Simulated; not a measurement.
**A15 Cr3Si: bulk modulus by level of theory**

No measured value is used here.

```tsv
level (code)	value (GPa)	cell (Å³/atom)
LDA	282	10.85
PBE	…	11.49
PBEsol	266	11.13
r²SCAN	268	11.24
HSE06	…	11.00
PBE0	292	10.99
```

Question: What belongs in the gaps?

Answer: 
- PBE, value (GPa): 246
- HSE06, value (GPa): 288

The crystal itself was run without spin with LDA, PBE, PBEsol, r²SCAN, HSE06, PBE0. HSE06, PBE0: the run has no spin polarisation, so it can have missed a magnetic state. Each level is taken at its own relaxed cell. Cutoffs and k meshes differ between the levels. The program's density-functional and Hartree–Fock values are scalar-relativistic unless marked +SOC, with PAW data made under PBE.
